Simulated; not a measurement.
Consider Al vacancy in AlRh (Pm-3m), neutral cell. The step: Rh moves across to the other sublattice, leaving an antisite beside a new vacancy; the atom moves 2.26 Å along (-0.43, -0.43, -0.43) of the unit cell; from a vacant Al site with 8 nearest neighbours to a vacant Rh site with 8 nearest neighbours, Rh on the Al site 2.60 Å away; the moving atom starts with neighbours 4 Al at 2.57, 3 Al at 2.58; 3 Rh at 3.00, 3 Rh at 3.01 Å and ends with 3 Al at 2.66, 3 Al at 3.19; 3 Rh at 2.61, 3 Rh at 2.77, Rh at 2.91 Å. DFT values are from the program (plane-wave PAW, 420 eV unless said) in a cell of 54 host sites, spin-restricted, static, with no finite-size correction. Forms of the defect that were not tried may lie lower. For the PBE band: the saddle point's order was not checked, and it lies on a symmetry element of the cell, where a band can be held.

```csv
Level,Forward barrier (eV),Cost of the band or of the saddle's single point
"CHGNet universal potential (has no charge state), its own band",1.10,-
"PBE, a 2×2×2 k-point mesh shifted by half a step, band relaxed",2.53,roughly 40 core-minutes
"PBE, a 3×3×3 k-point mesh shifted by half a step, same geometries",2.60,very roughly 6 core-minutes
"r2SCAN at 500 eV, a 2×2×2 k-point mesh shifted by half a step, same geometries",___,around 4 core-minutes (rough)
```

Problem. Fill in the missing entries.

Solution. 
- r2SCAN at 500 eV, a 2×2×2 k-point mesh shifted by half a step, same geometries, Forward barrier (eV): 2.74

The program is a code for electronic structure.
